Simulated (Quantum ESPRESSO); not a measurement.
# Input and output of a self-consistent single point for Ni3Pt (Pm-3m, 4 atoms in the cell) (Quantum ESPRESSO)

Computed with PBEsol, PSlibrary ultrasoft (PBE) pseudopotentials (plane waves; Quantum ESPRESSO 7.5).

This input was run:

```fortran
&CONTROL
  calculation = 'scf'
  prefix = 'ni3pt'
  outdir = './work'
  pseudo_dir = './'
  verbosity = 'high'
  tprnfor = .true.
  tstress = .true.
/
&SYSTEM
  ibrav = 1
  celldm(1) = 6.849444620
  nat = 4
  ntyp = 2
  ecutwfc = 50
  ecutrho = 500
  occupations = 'smearing'
  smearing = 'mp'
  degauss = 0.0147
  nspin = 2
  starting_magnetization(1) = 0.200
  starting_magnetization(2) = 0.100
  input_dft = 'pbesol'
/
&ELECTRONS
  conv_thr = 1.0d-10
  mixing_beta = 0.2
/
ATOMIC_SPECIES
Ni    58.6934  Ni.pbe-n-rrkjus_psl.1.0.0.UPF
Pt   195.0840  Pt.pbe-n-rrkjus_psl.1.0.0.UPF
ATOMIC_POSITIONS {angstrom}
Ni    1.812285000    0.000000000    1.812285000
Ni    0.000000000    1.812285000    1.812285000
Ni    1.812285000    1.812285000    0.000000000
Pt    0.000000000    0.000000000    0.000000000
K_POINTS {automatic}
7 7 7  1 1 1
```

The program printed (abridged):

```
     file Ni.pbe-n-rrkjus_psl.1.0.0.UPF: wavefunction(s)  3D renormalized
     file Pt.pbe-n-rrkjus_psl.1.0.0.UPF: wavefunction(s)  6S renormalized
     G-vector sticks info
     --------------------
     sticks:   dense  smooth     PW     G-vecs:    dense   smooth      PW
     Sum        1877     749    233                60941    15419    2601

     bravais-lattice index     =            1
     lattice parameter (alat)  =       6.8494  a.u.
     unit-cell volume          =     321.3410 (a.u.)^3
     number of atoms/cell      =            4
     number of atomic types    =            2
     number of electrons       =        40.00
     number of Kohn-Sham states=           24
     kinetic-energy cutoff     =      50.0000  Ry
     charge density cutoff     =     500.0000  Ry
     scf convergence threshold =      1.0E-10
     mixing beta               =       0.2000
     number of iterations used =            8  plain     mixing
     Exchange-correlation= PBESOL
                           (   1   4  10   8   0   0   0)

     crystal axes: (cart. coord. in units of alat)
               a(1) = (   1.000000   0.000000   0.000000 )
               a(2) = (   0.000000   1.000000   0.000000 )
               a(3) = (   0.000000   0.000000   1.000000 )

     reciprocal axes: (cart. coord. in units 2 pi/alat)
               b(1) = (  1.000000  0.000000  0.000000 )
               b(2) = (  0.000000  1.000000  0.000000 )
               b(3) = (  0.000000  0.000000  1.000000 )

     ./Ni.pbe-n-rrkjus_psl.1.0.0.UPF
     Pseudo is Ultrasoft + core correction, Zval = 10.0
     Using radial grid of 1195 points,  6 beta functions with:
     Q(r) pseudized with 0 coefficients

     ./Pt.pbe-n-rrkjus_psl.1.0.0.UPF
     Pseudo is Ultrasoft + core correction, Zval = 10.0
     Using radial grid of 1277 points,  6 beta functions with:
     Q(r) pseudized with 0 coefficients

     atomic species   valence    mass     pseudopotential
   [... lines left out ...]
         2        Ni     tau(   2) = (   0.0000000   0.5000000   0.5000000  )
         3        Ni     tau(   3) = (   0.5000000   0.5000000   0.0000000  )
         4        Pt     tau(   4) = (   0.0000000   0.0000000   0.0000000  )

   Crystallographic axes

     site n.     atom                  positions (cryst. coord.)
         1        Ni     tau(   1) = (  0.5000000  0.0000000  0.5000000  )
         2        Ni     tau(   2) = (  0.0000000  0.5000000  0.5000000  )
         3        Ni     tau(   3) = (  0.5000000  0.5000000  0.0000000  )
         4        Pt     tau(   4) = (  0.0000000  0.0000000  0.0000000  )

     number of k points=    20  Methfessel-Paxton smearing, width (Ry)=  0.0147
                       cart. coord. in units 2pi/alat
        k(    1) = (   0.0714286   0.0714286   0.0714286), wk =   0.0233236
        k(    2) = (   0.0714286   0.0714286   0.2142857), wk =   0.0699708
        k(    3) = (   0.0714286   0.0714286   0.3571429), wk =   0.0699708
   [... 17 lines left out ...]

     Dense  grid:    60941 G-vectors     FFT dimensions: (  50,  50,  50)

     Smooth grid:    15419 G-vectors     FFT dimensions: (  32,  32,  32)

     Initial potential from superposition of free atoms

     starting charge      39.9991, renormalised to      40.0000
     Self-consistent Calculation

     iteration #  1     ecut=    50.00 Ry     beta= 0.20
     Davidson diagonalization with overlap

---- Real-time Memory Report at c_bands before calling an iterative solver
           241 MiB given to the printing process from OS
            77 MiB allocation reported by mallinfo(arena+hblkhd)
------------------
     ethr =  1.00E-02,  avg # of iterations =  2.0

     total energy              =    -364.91811135 Ry
     estimated scf accuracy    <       3.08918713 Ry

     total magnetization       =     2.32 Bohr mag/cell
     absolute magnetization    =     2.33 Bohr mag/cell

     iteration #  2     ecut=    50.00 Ry     beta= 0.20
     Davidson diagonalization with overlap

---- Real-time Memory Report at c_bands before calling an iterative solver
           290 MiB given to the printing process from OS
           107 MiB allocation reported by mallinfo(arena+hblkhd)
------------------
     ethr =  7.72E-03,  avg # of iterations =  2.0

     total energy              =    -365.58987844 Ry
   [... lines left out ...]
           314 MiB given to the printing process from OS
           114 MiB allocation reported by mallinfo(arena+hblkhd)
------------------
     ethr =  1.12E-12,  avg # of iterations =  1.7

     total energy              =    -365.70614437 Ry
     estimated scf accuracy    <          1.1E-10 Ry

     total magnetization       =     2.15 Bohr mag/cell
     absolute magnetization    =     2.38 Bohr mag/cell

     iteration # 32     ecut=    50.00 Ry     beta= 0.20
     Davidson diagonalization with overlap

---- Real-time Memory Report at c_bands before calling an iterative solver
           314 MiB given to the printing process from OS
           114 MiB allocation reported by mallinfo(arena+hblkhd)
------------------
     ethr =  2.64E-13,  avg # of iterations =  4.1

     Magnetic moment per site  (integrated on atomic sphere of radius R)
     atom   1 (R=0.292)  charge=  8.8556  magn=  0.6419
     atom   2 (R=0.292)  charge=  8.8556  magn=  0.6419
     atom   3 (R=0.292)  charge=  8.8556  magn=  0.6419
     atom   4 (R=0.292)  charge=  7.4482  magn=  0.3177
     End of self-consistent calculation

 ------ SPIN UP ------------

          k = 0.0714 0.0714 0.0714 (  1899 PWs)   bands (ev):

     5.4204   8.8909   8.8909   9.8295   9.8295   9.8621  10.4807  12.3109
    12.4216  12.4216  13.5675  13.5675  14.0984  14.0984  14.1397  14.3470
    14.4035  14.5127  14.5127  14.8360  14.8360  17.1665  17.1665  17.2501

     occupation numbers
     1.0000   1.0000   1.0000   1.0000   1.0000   1.0000   1.0000   1.0000
     1.0000   1.0000   1.0000   1.0000   1.0000   1.0000   1.0000   1.0004
     1.0015   1.0108   1.0108   0.7317   0.7317  -0.0000  -0.0000  -0.0000

          k = 0.0714 0.0714 0.2143 (  1919 PWs)   bands (ev):

     5.9436   9.1228   9.1408   9.9649  10.0123  10.0695  10.6329  12.1343
    12.5443  12.5500  13.3035  13.3147  13.3926  13.6526  13.7171  13.9658
    14.1475  14.2330  14.3348  14.5319  14.8702  15.5653  18.5312  18.5812

     occupation numbers
     1.0000   1.0000   1.0000   1.0000   1.0000   1.0000   1.0000   1.0000
     1.0000   1.0000   1.0000   1.0000   1.0000   1.0000   1.0000   1.0000
     1.0000   1.0000   1.0003   1.0142   0.5970  -0.0000  -0.0000  -0.0000

   [... 18 blocks of this kind left out ...]

 ------ SPIN DOWN ----------

          k = 0.0714 0.0714 0.0714 (  1899 PWs)   bands (ev):

     5.4300   9.0915   9.0915  10.1821  10.1821  10.2168  10.8613  12.8915
    13.0142  13.0142  14.1484  14.1484  14.7231  14.7231  14.7605  14.8806
    15.0610  15.0610  15.0657  15.4367  15.4367  17.2798  17.2798  17.4172

     occupation numbers
     1.0000   1.0000   1.0000   1.0000   1.0000   1.0000   1.0000   1.0000
     1.0000   1.0000   1.0000   1.0000   1.0019   1.0019   0.9467   0.5535
     0.0007   0.0007  -0.0043  -0.0004  -0.0004  -0.0000  -0.0000  -0.0000

          k = 0.0714 0.0714 0.2143 (  1919 PWs)   bands (ev):

     5.9543   9.3227   9.3299  10.3119  10.3437  10.4100  10.9984  12.6999
    13.1257  13.1308  13.8085  13.8396  13.9548  14.1862  14.2428  14.5699
    14.7401  14.7752  15.0321  15.1572  15.4781  15.8747  18.7314  18.7612

     occupation numbers
     1.0000   1.0000   1.0000   1.0000   1.0000   1.0000   1.0000   1.0000
   [... lines left out ...]
     0.9809   0.9157   0.0423  -0.0342  -0.0001  -0.0000  -0.0000  -0.0000

   [... 18 blocks of this kind left out ...]

     the Fermi energy is    14.8933 ev

!    total energy              =    -365.70614437 Ry
     estimated scf accuracy    <          7.1E-11 Ry
     smearing contrib. (-TS)   =      -0.00059737 Ry
     internal energy E=F+TS    =    -365.70554700 Ry

     The total energy is F=E-TS. E is the sum of the following terms:
     one-electron contribution =     -16.78081042 Ry
     hartree contribution      =      66.47124283 Ry
     xc contribution           =    -147.64509867 Ry
     ewald contribution        =    -267.75088075 Ry

     total magnetization       =     2.15 Bohr mag/cell
     absolute magnetization    =     2.38 Bohr mag/cell

     convergence has been achieved in  32 iterations

     Forces acting on atoms (cartesian axes, Ry/au):

     atom    1 type  1   force =     0.00000000    0.00000000    0.00000000
   [... zero for the other atoms too ...]

     Total force =     0.000000     Total SCF correction =     0.000000

          total   stress  (Ry/bohr**3)                   (kbar)     P=      -47.68
  -0.00032414   0.00000000   0.00000000          -47.68        0.00        0.00
   0.00000000  -0.00032414   0.00000000            0.00      -47.68        0.00
   0.00000000   0.00000000  -0.00032414            0.00        0.00      -47.68

   JOB DONE.
```

The run converged in 32 iterations.

The starting cell comes from a database of computed structures (which also holds hypothetical and non-ambient phases and stackings), without a prior relaxation at this level. The magnetic order is the one reached from the typed start; others were not searched systematically. With a pressure of about -5 GPa the cell is away from its equilibrium volume at this level.

Cost on one core of a shared machine: roughly 2 min.
